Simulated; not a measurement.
Base system: BaTiO$_{3}$ (space group Amm2, No. 38; a = 3.950 Å, b = 5.657 Å, c = 5.678 Å).

The values are results of DFT with PBEsol, PAW potentials and a 420 eV plane-wave cutoff, no spin-orbit coupling, not measurements.

For the base:

The gap between the host's bands is 2.15 eV.

It is then changed as follows: electron doping at 1.0×10^22 cm⁻³ (0.634 per formula unit), with a uniform compensating background at fixed cell and a 300 K Fermi–Dirac width.

Predict the new Fermi level from band edge, gap between the host's bands, largest internal atomic displacement and gap character.

The Fermi level relative to the doped band's edge (positive inside the band; to 0.05 eV) is +0.70 eV; the gap between the host's bands goes up by 0.37 eV to 2.52 eV; the largest internal atomic displacement comes out as 0.116 Å; the gap character comes out as indirect, A₀ → Γ.

Carriers are added with a uniform compensating background; total energy and stress of such cells depend on the potential's zero and are not compared; many-body gap narrowing is missing at this level. Whether these cells are dynamically stable was not tested. The final runs are not spin-polarised. This is not the structure that BaTiO3 has at room temperature and ambient pressure. k-point labels follow each cell's own Brillouin zone.
